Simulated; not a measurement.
Bond-angle distributions (per cent of the angles at each element, bins of 10°) of a relaxed model of amorphous alumina (Al40O60) at 2.87 g/cm³. Calculation: PBE, scalar-relativistic without spin-orbit coupling (plane waves to 420 eV, PAW).

The cell was made by melting and quenching with the CHGNet potential and then relaxed with DFT. O atoms were pushed apart under 1.9 Å during the dynamics, to hinder bonds among them. The hot cell started wider than the set density and was brought back towards it in steps. It is the lowest in DFT energy of 8 quenches. It is a model cell: composition and starting density were chosen by hand, and all elements were melted together. No dispersion term was used. Its density started from a set value of 2.88 and ended at 2.87 g/cm³. The simulated quench (nominally 140 K/ps over its main leg) is rapid and tends to freeze in more defects than a deposited or slowly cooled glass has. A cell of this size samples the disorder only roughly. The volume was held where the preparation left it and the shape relaxed, at a PBE pressure of -3.4 GPa (tension). Stress components on the final sampling reach 3.4 GPa.

Neighbours within Al-Al 2.66 Å, Al-O 2.36 Å, O-O 1.58 Å count as bonded. Two cations that share two anions don't count as bonded, nor two that share one unless they lie closer than Al-Al 2.59 Å.

```
angle (°)  at Al  at O
---------  -----  ----
50-60          0     0
60-70          0     0
70-80          5     0
80-90         16     5
90-100        18    19
100-110       24     9
110-120       18    22
120-130        7    21
130-140        4    14
140-150        2     5
150-160        2     2
160-170        3     1
170-180        2     0
```

They go with these counts of neighbours within the cut-offs, cation contacts included: Al mean 4.5, most often 4; O mean 3.0, most often 3.
